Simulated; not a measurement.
A geometry from early in the relaxation of the (110) surface of rutile TiO2 in its 1x1 cell (cut with top plane O, bottom plane O), outermost plane spacing 1.28 Å in the ideal cut.

```
CELL_PARAMETERS angstrom
      2.96382     0.00000     0.00000
      0.00000     6.56689     0.00000
      0.00000     0.00000    35.00000
ATOMIC_POSITIONS crystal
  O  0.00000 0.00000 0.22891
  O  0.50000 0.69487 0.26547
  O  0.50000 0.30513 0.26547
  Ti 0.00000 0.50000 0.26547
  Ti 0.50000 0.00000 0.26547
  O  0.00000 0.00000 0.30203
  O  0.00000 0.50000 0.32272
  O  0.50000 0.19487 0.35928
  O  0.50000 0.80513 0.35928
  Ti 0.00000 0.00000 0.35928
  Ti 0.50000 0.50000 0.35928
  O  0.00000 0.50000 0.39584
  O  0.00000 0.00000 0.41653
  O  0.50000 0.69487 0.45309
  O  0.50000 0.30513 0.45309
  Ti 0.00000 0.50000 0.45309
  Ti 0.50000 0.00000 0.45309
  O  0.00000 0.00000 0.48966
  O  0.00000 0.50000 0.51034
  O  0.50000 0.19487 0.54691
  O  0.50000 0.80513 0.54691
  Ti 0.00000 0.00000 0.54691
  Ti 0.50000 0.50000 0.54691
  O  0.00000 0.50000 0.58347
  O  0.00000 0.00000 0.60416
  O  0.50000 0.69487 0.64072
  O  0.50000 0.30513 0.64072
  Ti 0.00000 0.50000 0.64072
  Ti 0.50000 0.00000 0.64072
  O  0.00000 0.00000 0.67728
  O  0.00000 0.50000 0.69797
  O  0.50000 0.19487 0.73453
  O  0.50000 0.80513 0.73453
  Ti 0.00000 0.00000 0.73453
  Ti 0.50000 0.50000 0.73453
  O  0.00000 0.50000 0.77109
```

Set-up: 36 atoms, O24Ti12, 19.0 Å thick at the start; mesh 9x4x1; 0.025 eV smearing; dipole correction on; one frame; symmetry of the start imposed; no spin, no spin-orbit, no U.

Problem. Which of the free atoms feel forces over three tenths of the largest in PBE run with an electronic-structure code, and what are they?

Solution. 

| atom | Fx (eV/Å) | Fy | Fz |
|---|---|---|---|
| Ti5 | 0.00 | 0.00 | -3.46 |
| Ti35 | 0.00 | 0.00 | 3.46 |
| Ti4 | 0.00 | 0.00 | 2.90 |
| Ti34 | 0.00 | 0.00 | -2.90 |
| O1 | 0.00 | 0.00 | 2.06 |
| O36 | 0.00 | 0.00 | -2.06 |
| O2 | 0.00 | -1.75 | -0.82 |
| O3 | 0.00 | 1.75 | -0.82 |
| O32 | 0.00 | -1.75 | 0.82 |
| O33 | 0.00 | 1.75 | 0.82 |
| O6 | 0.00 | 0.00 | 1.69 |
| O31 | 0.00 | 0.00 | -1.69 |
| O7 | 0.00 | 0.00 | -1.34 |
| O30 | 0.00 | 0.00 | 1.34 |
